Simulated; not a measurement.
Symmetric slabs, relaxed from ideal cuts in 1x1 cells, of group IV semiconductors: surface energy (J/m²) by functional, in the program (plane waves, PAW). All structures are PBE's; the other columns are single points with references at the same level. No spin-orbit coupling, Hubbard U or dispersion, and no starting moments. The relaxations kept the symmetry of the cut: on germanium (110) the two top atoms stay at one height, so the surface chains can't buckle and the face isn't in its lowest state. The rows are a random draw from the class, without slabs that broke up; a face can appear with more than one cut.

```csv
system,PBE (J/m²),r2SCAN (J/m²)
"germanium (311), ideal cut with outer spacing 0.43 Å",1.07,?
"germanium (111), ideal cut with outer spacing 0.83 Å",1.04,1.25
"diamond (211), ideal cut with outer spacing 0.73 Å",5.98,6.43
"germanium (310), ideal cut with outer spacing 0.91 Å",0.98,1.27
"germanium (110), ideal cut with outer spacing 2.04 Å",1.23,1.49
"germanium (311), ideal cut with outer spacing 1.30 Å",1.06,1.33
"6H silicon carbide (10-10) (cut with 2 C + 2 Si on top), ideal cut with outer spacing 0.89 Å",3.84,4.18
"diamond (311), ideal cut with outer spacing 0.27 Å",5.97,6.37
```

Problem. Fit a straight line y = a·x + b by least squares to the 7 complete rows (x: PBE (J/m²); y: r2SCAN (J/m²)).

Solution. the means are x̄ = 2.8714 and ȳ = 3.1886; Σ(x − x̄)² = 33.110 and Σ(x − x̄)(y − ȳ) = 34.228, so a = 1.034 and b = ȳ − a·x̄ = 0.220. The largest residual is 0.045.

Problem. What does the line predict for the withheld row, germanium (311), ideal cut with outer spacing 0.43 Å, and what did the calculation give?

Solution. the line gives 1.33; the calculation gave 1.33, a miss of 0.00, within the fitted rows' scatter and rounding.

The program is a code for electronic structure.
